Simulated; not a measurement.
# Response to strain in Sn

Consider Sn (space group I4_1/amd, No. 141; relaxed with 0.1 eV smearing).

```
CELL_PARAMETERS angstrom
     -2.97474     2.97474     1.60684
      2.97474    -2.97474     1.60684
      2.97474     2.97474    -1.60684
ATOMIC_POSITIONS crystal
  Sn 0.75000 0.25000 0.50000
  Sn 0.00000 0.00000 0.00000
```

Cartesian axes are those of the cell as printed.

Strains are applied to the cell and any free atomic positions relax; under biaxial strain the out-of-plane vector relaxes too.

Levels (PAW): PBE (420 eV, no spin-orbit coupling); r2SCAN (500 eV, no spin-orbit coupling).

The base cell above is that of PBE; each level relaxes its own structures.

Notes on the quantities. energy relative to the base: free energy F.

```tsv
case	energy relative to the base, PBE	energy relative to the base, r2SCAN
biaxial strain −3.41 %, plane normal [001], relaxed out of plane	+20 meV/atom	+22 meV/atom
biaxial strain −2.06 %, plane normal [001], relaxed out of plane	+7.2 meV/atom	+8.1 meV/atom
biaxial strain −1.09 %, plane normal [001], relaxed out of plane	+2.0 meV/atom	+2.3 meV/atom
biaxial strain +0.74 %, plane normal [001], relaxed out of plane	+0.9 meV/atom	+1.1 meV/atom
uniaxial strain ε_xx = −1.30 %	+0.9 meV/atom	+1.2 meV/atom
```

The two levels differ by at most about 1.7 meV/atom. Near ties aside, they put the cases in the same order.

A biaxial case was relaxed in a doubled cell and then solved in the primitive one. No phonon test of stability was made.
